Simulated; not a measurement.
## The (111)B surface of zinc-blende ZnSe , Se-terminated, Cl on every top Se atom (the Cl atoms start level and end buckled by 0.7 Å; bottom of the slab: 2 H on 4 bottom sites)

Level of theory: PBE (plane waves to 420 eV, PAW).

Slab: 38 atoms, 14.6 Å thick at the start with caps and adatoms; k 3x3x1, smearing 0.025 eV, dipole-corrected; 8 atoms held, the rest relaxed; start symmetry kept, larger cells not searched; no spin (no spin-polarised run to compare, though such a face may carry moments), no spin-orbit, no U. The slab shows no gap over 0.04 eV on its mesh. It is one candidate, not shown to be the stable structure of the face.

The work function of the top face is 6.19 eV and the energy released by relaxation is 1.45 eV for the whole 38-atom slab, both faces together (the largest shift, 0.59 Å, is of Zn atoms without H at the bottom). The cost comes out as roughly 40 core-minutes.
